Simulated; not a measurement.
# BN under a change: tensor shear ε_xz = +2.00 %

Base system: BN (space group P6_3/mmc, No. 194; a = 2.500 Å, c = 6.412 Å; layered, stacked along the Cartesian z axis). Axes: x lies along a and z along c of the hexagonal cell.

Perturbation: tensor shear ε_xz = +2.00 % (engineering shear γ = 0.0400), atoms relaxed at fixed cell.

Method: PBEsol-D3(BJ), no spin-orbit coupling. k-mesh 15×15×5 (Γ-centred); smearing 0.05 eV (Fermi–Dirac).

Volume per atom: 8.68 Å³ (base 8.68 Å³)
Space group: C2/c (No. 15) (base P6_3/mmc (No. 194))
Shortest interatomic distance: 1.444 Å (base 1.444 Å)
Energy relative to the base (free energy F): +0.3 meV/atom
Pressure (mean of the normal stresses, compression positive): -0.07 GPa (base 0.00 GPa)
Band gap: 4.07 eV (base 4.08 eV)
Gap character: indirect, k = (0.400, 0.267, -0.200) in the run's primitive reciprocal basis → V₂
Smallest direct gap: 4.42 eV (base 4.49 eV)
Valley order (the lowest conduction-band minima on the path, energy above the VBM, named in the base's zone): M (1/2, 1/2, 0) 4.07 eV; M (0, 1/2, 0) 4.07 eV; L (1/2, 1/2, 1/2) 4.41 eV; Γ 5.23 eV
Stress (xx, yy, zz, yz, xz, xy; compression positive): (-0.21, -0.06, 0.06, 0.00, -0.25, 0.00) GPa

Final structure:

```
BN
1.0
    2.50046     0.00000     0.05001
   -1.25023     2.16546    -0.02500
    0.12823     0.00000     6.41169
B N
2 2
Direct
  0.66667   0.33333   0.25000
  0.33333   0.66667   0.75000
  0.33333   0.66667   0.25000
  0.66667   0.33333   0.75000
```

The cells carry an imposed strain or load. No phonon test of stability was made. Labels are those of the standard path for the cell's own space group.
